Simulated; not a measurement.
A periodic model of amorphous Hf18O30N4: The frame is taken from the quench, at a set temperature of 300 K (mean kinetic temperature of the stretch 334 K), run with the CHGNet potential and a short-range wall. O and N atoms were pushed apart under 1.9 Å during the dynamics, to hinder bonds among them. The volume is set by the preparation, not predicted. It is a model cell: composition and starting density were chosen by hand, and all elements were melted together. The stretch lasted under a few ps.

```yaml
crystal:
  lattice:
    - [8.78200, 0.00000, 0.00000]
    - [0.00000, 8.78200, 0.00000]
    - [0.00000, 0.00000, 8.78200]
  atoms:
    - { symbol: Hf, position: [0.24409, 0.31124, 0.21596] }
    - { symbol: Hf, position: [0.92870, 0.61645, 0.45689] }
    - { symbol: Hf, position: [0.63377, 0.31490, 0.33312] }
    - { symbol: Hf, position: [0.53464, 0.93713, 0.78325] }
    - { symbol: Hf, position: [0.83564, 0.30351, 0.62858] }
    - { symbol: Hf, position: [0.54549, 0.32386, 0.97099] }
    - { symbol: Hf, position: [0.39150, 0.98067, 0.17678] }
    - { symbol: Hf, position: [0.38502, 0.25653, 0.56122] }
    - { symbol: Hf, position: [0.59525, 0.59674, 0.65317] }
    - { symbol: Hf, position: [0.65292, 0.69541, 0.10987] }
    - { symbol: Hf, position: [0.32485, 0.65035, 0.34348] }
    - { symbol: Hf, position: [0.88950, 0.78991, 0.79897] }
    - { symbol: Hf, position: [0.73118, 0.94704, 0.41447] }
    - { symbol: Hf, position: [0.09742, 0.00066, 0.48818] }
    - { symbol: Hf, position: [0.22391, 0.14825, 0.88803] }
    - { symbol: Hf, position: [0.93657, 0.08312, 0.11938] }
    - { symbol: Hf, position: [0.93993, 0.45656, 0.92255] }
    - { symbol: Hf, position: [0.31575, 0.58883, 0.87387] }
    - { symbol: O, position: [0.03072, 0.79717, 0.57653] }
    - { symbol: O, position: [0.02601, 0.31446, 0.09334] }
    - { symbol: O, position: [0.36992, 0.96097, 0.95655] }
    - { symbol: O, position: [0.59059, 0.88430, 0.23774] }
    - { symbol: O, position: [0.67356, 0.86659, 0.94356] }
    - { symbol: O, position: [0.76269, 0.28628, 0.88377] }
    - { symbol: O, position: [0.38632, 0.67019, 0.12127] }
    - { symbol: O, position: [0.25177, 0.06469, 0.67146] }
    - { symbol: O, position: [0.54678, 0.10762, 0.46940] }
    - { symbol: O, position: [0.40011, 0.41297, 0.36065] }
    - { symbol: O, position: [0.26127, 0.88601, 0.35106] }
    - { symbol: O, position: [0.85908, 0.65516, 0.00004] }
    - { symbol: O, position: [0.60480, 0.36257, 0.57792] }
    - { symbol: O, position: [0.64007, 0.46142, 0.15070] }
    - { symbol: O, position: [0.78493, 0.70135, 0.31825] }
    - { symbol: O, position: [0.98694, 0.98223, 0.91930] }
    - { symbol: O, position: [0.85256, 0.37444, 0.42069] }
    - { symbol: O, position: [0.96540, 0.94878, 0.30234] }
    - { symbol: O, position: [0.17960, 0.09273, 0.11885] }
    - { symbol: O, position: [0.35535, 0.45275, 0.68234] }
    - { symbol: O, position: [0.11994, 0.54924, 0.33760] }
    - { symbol: O, position: [0.48333, 0.17579, 0.79845] }
    - { symbol: O, position: [0.89049, 0.10024, 0.54949] }
    - { symbol: O, position: [0.42597, 0.75018, 0.74898] }
    - { symbol: O, position: [0.49723, 0.67991, 0.46815] }
    - { symbol: O, position: [0.75618, 0.13986, 0.23992] }
    - { symbol: O, position: [0.04237, 0.28934, 0.75889] }
    - { symbol: O, position: [0.10517, 0.63806, 0.85771] }
    - { symbol: O, position: [0.20766, 0.20258, 0.42145] }
    - { symbol: O, position: [0.56578, 0.55797, 0.90154] }
    - { symbol: N, position: [0.31301, 0.35649, 0.98200] }
    - { symbol: N, position: [0.84537, 0.55337, 0.68817] }
    - { symbol: N, position: [0.47077, 0.19565, 0.18031] }
    - { symbol: N, position: [0.70878, 0.83643, 0.63954] }
```

The numbers are results of PBE, scalar-relativistic without spin-orbit coupling (plane waves to 420 eV, PAW), not measurements. Sampling: one k-point at (1/4, 1/4, 1/4); Fermi-Dirac width 0.02 eV; no spin polarisation.

Task: What static pressure (without the ions' kinetic part) does the frame have on this sampling and cutoff?

Result: 0.52 GPa

Task: List the forces that the calculation returns.

Result: 
```
atom     Fx     Fy     Fz
----  -----  -----  -----
Hf1   -0.17   0.12  -1.27
Hf2    1.84  -1.42   0.41
Hf3   -0.57  -0.23  -1.78
Hf4    0.06   1.43  -0.56
Hf5    1.01  -0.39   3.41
Hf6    0.42   0.02   1.35
Hf7   -0.29   0.25   0.65
Hf8   -0.35  -0.50   2.35
Hf9   -0.77   0.36   0.78
Hf10  -0.39  -1.25  -0.38
Hf11  -0.71   1.04  -1.37
Hf12   0.60   0.29   0.27
Hf13  -0.30   0.31   0.31
Hf14   1.48   0.06   0.58
Hf15  -0.78   0.59  -1.08
Hf16   1.45   0.88  -1.04
Hf17   0.94  -1.88  -0.73
Hf18   0.83  -1.45   0.81
O19   -0.65  -0.48   0.61
O20   -1.50   0.21   0.04
O21   -0.48  -0.23  -0.68
O22    0.03  -0.18  -0.06
O23    0.75   0.19  -0.01
O24    0.89   0.92  -0.33
O25    0.30   0.38   0.37
O26   -0.07  -0.07  -0.69
O27    0.73  -0.59   0.15
O28    0.30   0.25   0.45
O29    0.23  -0.82   0.34
O30   -0.45   0.20   0.19
O31    1.05   0.72  -0.47
O32    0.75  -0.46   1.30
O33   -0.27   0.48   0.03
O34   -0.43  -0.51  -0.75
O35    0.48   1.98  -1.29
O36   -0.95  -0.06  -0.30
O37    0.05   0.11   1.04
O38   -0.09   0.96   0.20
O39   -0.50  -0.21   0.49
O40   -0.38  -0.42  -0.68
O41   -0.26  -1.57  -0.44
O42   -0.80  -0.46  -0.51
O43    1.19  -0.34   0.52
O44   -0.16   0.17   0.44
O45   -0.12   0.76   0.69
O46   -1.80  -0.20   0.04
O47   -0.85  -0.26  -0.77
O48    0.19  -0.54  -0.98
N49   -1.40   1.21  -0.43
N50   -0.20  -0.06  -0.27
N51   -0.11   0.46  -0.65
N52    0.24   0.26  -0.31
```
(forces in eV/Å)
